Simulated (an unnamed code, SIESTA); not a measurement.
An unnamed-code input for a self-consistent single point of LuAlSi (Cmcm, 6 atoms in the cell) (DFT, PBEsol, plane waves, PAW files made with PBE):

Unnamed-code input:
```yaml
crystal:
  lattice:
    - [1.916208, -4.870834, 0.000000]
    - [1.916208, 4.870834, 0.000000]
    - [0.000000, 0.000000, 5.426187]
  atoms:
    - { symbol: Lu, position_ang: [1.916208, -1.903619, 4.069640] }
    - { symbol: Lu, position_ang: [1.916208, 1.903619, 1.356547] }
    - { symbol: Al, position_ang: [0.000000, 0.000000, 2.713093] }
    - { symbol: Al, position_ang: [0.000000, 0.000000, 0.000000] }
    - { symbol: Si, position_ang: [1.916208, 0.985370, 4.069640] }
    - { symbol: Si, position_ang: [1.916208, -0.985370, 1.356547] }
kpoints:
  mp_grid:
    grid: [7, 7, 5]
hamiltonian:
  xc: pbesol
  pseudopotentials:
    paw: { folder: ./paw }
    kind: paw
scf:
  occupations:
    method: fermi_dirac
    width: 0.0073 Ry
output:
  forces: true
  eigenvalues: true
  stress: true
```

Problem. Translate this input to SIESTA.

Solution. This is the input that was run; spellings and numerical settings could be chosen otherwise.

```
# files in the folder: Lu.psml Al.psml Si.psml (PseudoDojo PBEsol standard)
SystemName  LuAlSi
SystemLabel LuAlSi

NumberOfAtoms                6
NumberOfSpecies              3
%block ChemicalSpeciesLabel
  1 71 Lu
  2 13 Al
  3 14 Si
%endblock ChemicalSpeciesLabel
LatticeConstant              1.0 Ang
%block LatticeVectors
     1.916208000   -4.870834000    0.000000000
     1.916208000    4.870834000    0.000000000
     0.000000000    0.000000000    5.426187000
%endblock LatticeVectors
AtomicCoordinatesFormat      Ang
%block AtomicCoordinatesAndAtomicSpecies
     1.916208000   -1.903619344    4.069640250  1
     1.916208000    1.903619344    1.356546750  1
     0.000000000    0.000000000    2.713093500  2
     0.000000000    0.000000000    0.000000000  2
     1.916208000    0.985369718    4.069640250  3
     1.916208000   -0.985369718    1.356546750  3
%endblock AtomicCoordinatesAndAtomicSpecies

XC.functional                GGA
XC.authors                   PBEsol
PAO.BasisSize                DZP
PAO.EnergyShift              0.01 Ry
MeshCutoff                   400 Ry
%block kgrid.MonkhorstPack
    7   0   0  0.0
    0   7   0  0.0
    0   0   5  0.0
%endblock kgrid.MonkhorstPack
OccupationFunction           FD
ElectronicTemperature        100.0 meV

MaxSCFIterations             150
SCF.Mixer.Method             Pulay
SCF.Mixer.Weight             0.1
SCF.Mixer.History            6
SCF.DM.Tolerance             1.0E-04
Diag.ParallelOverK           true
WriteForces                  true
Charge.Mulliken              end
```

Basis, cutoffs, solver keys and any potentials are the target program's own. This input uses DFT, GGA PBEsol, numerical atomic orbitals DZP, PseudoDojo PBEsol standard norm-conserving potentials (rewritten from UPF to PSML). The width in Ry is rounded to four decimals.

The starting cell comes from a database of computed structures (which also holds hypothetical and non-ambient phases and stackings), without a prior relaxation at this level. Its lattice was rescaled by a random factor within 2.5 % of one. For this run, on top of that: lattice scaled by 0.98.
